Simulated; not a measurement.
Base system: ZnS in the zinc blende structure (space group F-43m, No. 216; a = 5.443 Å). Axes: x, y, z lie along the cube axes.

All numbers come from PBE (PAW; 420 eV plane waves; no SOC).

Strains are applied to the cell and any free atomic positions relax.

One change was made to it. Results:

```tsv
quantity	base	after
pressure (mean of the normal stresses, compression positive)	0.01 GPa	-1.63 GPa
valence-band top at Γ (three highest levels, from the VBM)	0.00, 0.00, 0.00 eV	0.00, 0.00, -0.09 eV
gap character	direct at Γ	direct at Γ
electron mass	0.17 mₑ (at Γ)	0.16 mₑ (at Γ)
energy relative to the base (free energy F)	0 meV/atom	+3.7 meV/atom
```

Q: Which of these changes matches the shifts?
A. uniaxial strain ε_zz = −1.50 %
B. uniaxial strain ε_zz = −3.00 %
C. uniaxial strain ε_zz = −1.00 %
D. uniaxial strain ε_zz = +1.00 %
E. uniaxial strain ε_zz = +2.50 %

A: E, uniaxial strain ε_zz = +2.50 %. For comparison, the valence-band top at Γ in the other runs: uniaxial strain ε_zz = +1.00 % gives 0.00, 0.00, -0.03 eV; uniaxial strain ε_zz = −1.00 % gives 0.00, -0.03, -0.03 eV; uniaxial strain ε_zz = −3.00 % gives 0.00, -0.10, -0.10 eV; uniaxial strain ε_zz = −1.50 % gives 0.00, -0.05, -0.05 eV.

Effective masses come from finite differences of ±0.01 Å⁻¹. Stability against distortions was not tested. k-point labels follow each cell's own Brillouin zone.
